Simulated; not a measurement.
A 63-atom cell of Sb on the Sr site + O vacancy in rock-salt SrO, charge +1, off equilibrium (a step of a relaxation). The numbers are results of PBE, PAW (plane waves to 420 eV), not measurements. 2×2×2 shifted k-points, no spin polarisation. The relaxation began from the geometry relaxed at the charge before, with small random moves.

```
63
Lattice="10.390 0.000 0.000 0.000 10.390 0.000 0.000 0.000 10.390" Properties=species:S:1:pos:R:3 pbc="T T T"
Sb    -0.310    -0.035     0.362
Sr    -0.008     2.711     2.566
Sr     2.736    -0.023     2.573
Sr     2.561     2.555    -0.035
O      0.045     2.826    -0.051
O      2.764    -0.018     0.023
O      2.583     2.550     2.611
Sr     0.002    -0.021     5.119
Sr     0.007     2.521     7.837
Sr     2.508     0.000     7.858
Sr     2.582     2.583     5.191
O      0.023     0.001     7.400
O     -0.002     2.589     5.102
O      2.605    -0.002     5.116
O      2.597     2.580     7.792
Sr     0.020     5.190    -0.071
Sr     0.001     7.628     2.521
Sr     2.615     5.189     2.584
Sr     2.590     7.843    -0.009
O     -0.011     5.190     2.598
O      0.047     7.575    -0.037
O      2.640     5.194     0.007
O      2.596     7.780     2.593
Sr     0.007     5.189     5.225
Sr     0.006     7.867     7.842
Sr     2.585     5.197     7.807
Sr     2.580     7.799     5.200
O      0.003     5.194     7.729
O     -0.002     7.802     5.109
O      2.599     5.199     5.186
O      2.596     7.815     7.793
Sr     5.229    -0.004    -0.036
Sr     5.184     2.624     2.598
Sr     7.660     0.009     2.639
Sr     7.858     2.662     0.019
O      5.187    -0.006     2.595
O      5.230     2.589     0.003
O      7.859    -0.004     0.156
O      7.786     2.619     2.589
Sr     5.168     0.001     5.252
Sr     5.201     2.591     7.808
Sr     7.887     0.000     7.791
Sr     7.805     2.606     5.210
O      5.234     0.003     7.790
O      5.194     2.590     5.190
O      7.793     0.003     5.169
O      7.804     2.575     7.808
Sr     5.182     5.199    -0.021
Sr     5.190     7.760     2.590
Sr     7.755     5.190     2.610
Sr     7.808     7.764    -0.005
O      5.187     5.195     2.604
O      5.229     7.801     0.007
O      7.764     5.199     0.013
O      7.809     7.783     2.634
Sr     5.187     5.191     5.217
Sr     5.199     7.798     7.813
Sr     7.803     5.197     7.798
Sr     7.798     7.781     5.209
O      5.200     5.196     7.782
O      5.194     7.800     5.191
O      7.782     5.198     5.203
O      7.809     7.815     7.808
```

Problem. Which atoms (counted from 1) feel the largest forces, and how much energy is released by the end of this relaxation?

Solution. 
```json
[
 {"atom": "O21", "Fx": "-0.45", "Fy": "1.27", "Fz": "0.53", "size (eV/Å)": "1.45"},
 {"atom": "O5", "Fx": "-0.40", "Fy": "-1.20", "Fz": "0.58", "size (eV/Å)": "1.40"},
 {"atom": "Sb1", "Fx": "0.24", "Fy": "0.01", "Fz": "-1.21", "size (eV/Å)": "1.23"},
 {"atom": "O38", "Fx": "0.95", "Fy": "-0.03", "Fz": "-0.03", "size (eV/Å)": "0.95"},
 {"atom": "Sr34", "Fx": "-0.62", "Fy": "-0.08", "Fz": "0.72", "size (eV/Å)": "0.95"},
 {"atom": "Sr17", "Fx": "0.04", "Fy": "-0.32", "Fz": "0.70", "size (eV/Å)": "0.77"}
]
```
Relaxation lowers the energy by 0.88 eV.
